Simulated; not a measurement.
# Parameter sweep on a (001) slab of Cd (cut from a parent of space group no. 194; 4 atoms in the cell)

```xyz
4
Lattice="2.9585 0.0000 0.0000 -1.4792 2.5621 0.0000 0.0000 0.0000 22.8289" Properties=species:S:1:pos:R:3 pbc="T T T"
Cd     0.0110     1.7274     6.9803
Cd     1.4768     0.8731     9.9126
Cd    -0.0003     1.6956    12.9117
Cd     1.4710     0.8281    15.8531
```

Base run A: PBE, PAW files, self-consistent single point.

Its settings: kpoints.mp_grid.grid = 7 7 1; hamiltonian.xc = pbe; hamiltonian.pseudopotentials = {kind: paw} (the program's default PAW files); scf.occupations.method = gaussian; scf.occupations.width = 0.0073 Ry.

The starting cell comes from a database of computed structures (which also holds hypothetical and non-ambient phases and stackings), without a prior relaxation at this level. The slab is cut from that crystal, and its faces are unrelaxed. Its atoms were displaced at random.

ΔF is the free energy per atom less that of run A. 

Run A gave: largest force (eV/Å) 0.154.

Runs:
- B: vacuum of 8 angstrom (first run: 14 Å); efield.axis: default → 3; efield.dipole_correction: default → true
- C: vacuum of 12 angstrom (first run: 14 Å); efield.axis: default → 3; efield.dipole_correction: default → true
- D: vacuum of 18 angstrom (first run: 14 Å); efield.axis: default → 3; efield.dipole_correction: default → true
- E: efield.axis: default → 3; efield.dipole_correction: default → true

**Question.** What does run B change against A?

**Answer.** The free energy falls by 1.2 meV/atom and the largest force hardly changes (0.154 to 0.149 eV/Å).

| run | ΔF (meV/atom) | largest force (eV/Å) |
|---|---|---|
| A | 0.00 | 0.154 |
| B | -1.16 | 0.149 |
| C | -0.01 | 0.154 |
| D | 0.00 | 0.154 |
| E | 0.00 | 0.154 |

Keys are those of the program.
